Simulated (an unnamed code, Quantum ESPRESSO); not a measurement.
An unnamed-code input for a self-consistent single point of Fe3Rh (Fm-3m, 4 atoms in the cell) (DFT, LDA (PW92), plane waves, PAW files made with PBE):

Unnamed-code input:
```yaml
crystal:
  lattice:
    - [0.000000, 2.956486, 2.956486]
    - [2.956486, 0.000000, 2.956486]
    - [2.956486, 2.956486, 0.000000]
  atoms:
    - { symbol: Fe, position: [0.750000, 0.750000, 0.750000], spin: 4.0 }
    - { symbol: Fe, position: [0.250000, 0.250000, 0.250000], spin: 4.0 }
    - { symbol: Fe, position: [0.000000, 0.000000, 0.000000], spin: 4.0 }
    - { symbol: Rh, position: [0.500000, 0.500000, 0.500000], spin: 1.0 }
kpoints:
  mp_grid:
    grid: [8, 8, 8]
hamiltonian:
  xc: lda
  pseudopotentials:
    paw: { folder: ./paw }
    kind: paw
magnetization:
  spin_polarized: true
scf:
  occupations:
    method: gaussian
    width: 0.272 eV
output:
  forces: true
  eigenvalues: true
  stress: true
```

Task: Give the Quantum ESPRESSO input for the same structure, mesh, smearing and functional.

Result: One input that does it (others would too):

```fortran
&CONTROL
    calculation = 'scf'
    outdir = './tmp'
    pseudo_dir = './'
    tprnfor = .true.
    tstress = .true.
/
&SYSTEM
    ibrav = 0
    nat = 4
    ntyp = 2
    ecutwfc = 50
    ecutrho = 400
    occupations = 'smearing'
    smearing = 'gauss'
    degauss = 0.019992
    nspin = 2
    starting_magnetization(1) = 0.250
    starting_magnetization(2) = 0.067
/
&ELECTRONS
    conv_thr = 1.0d-10
    mixing_beta = 0.3
/
ATOMIC_SPECIES
Fe    55.8450  fe_lda_v1.5.uspp.F.UPF
Rh   102.9055  rh_lda_v1.4.uspp.F.UPF
CELL_PARAMETERS {angstrom}
   0.0000000000     2.9564860000     2.9564860000
   2.9564860000     0.0000000000     2.9564860000
   2.9564860000     2.9564860000     0.0000000000
ATOMIC_POSITIONS {crystal}
Fe    0.7500000000    0.7500000000    0.7500000000
Fe    0.2500000000    0.2500000000    0.2500000000
Fe    0.0000000000    0.0000000000    0.0000000000
Rh    0.5000000000    0.5000000000    0.5000000000
K_POINTS {automatic}
8 8 8  0 0 0
```

Basis settings and potentials, where a program has them, do not carry over. This input uses DFT, LDA (PZ), plane waves, GBRV 1.5 ultrasoft (LDA) pseudopotentials. LDA parametrisations can differ slightly between programs. Both were run: pressure -18.53 GPa in the unnamed code and -17.97 in Quantum ESPRESSO; size of the net moment 2.26 μB/atom in the unnamed code and 2.29 in Quantum ESPRESSO. The unnamed code's pressure is the one without its finite-basis correction.

On Quantum ESPRESSO: the starting cell comes from a database of computed structures (which also holds hypothetical and non-ambient phases and stackings), without a prior relaxation at this level. Its lattice was rescaled by a random factor within 2.5 % of one. The magnetic order is the one reached from the typed start; others were not searched systematically. With a pressure of about -18 GPa the cell is away from its equilibrium volume at this level.

On the unnamed code: the starting cell comes from a database of computed structures (which also holds hypothetical and non-ambient phases and stackings), without a prior relaxation at this level. Its lattice was rescaled by a random factor within 2.5 % of one. The magnetic order is the one reached from the typed start; others were not searched systematically. With a pressure of about -18 GPa the cell is away from its equilibrium volume at this level.
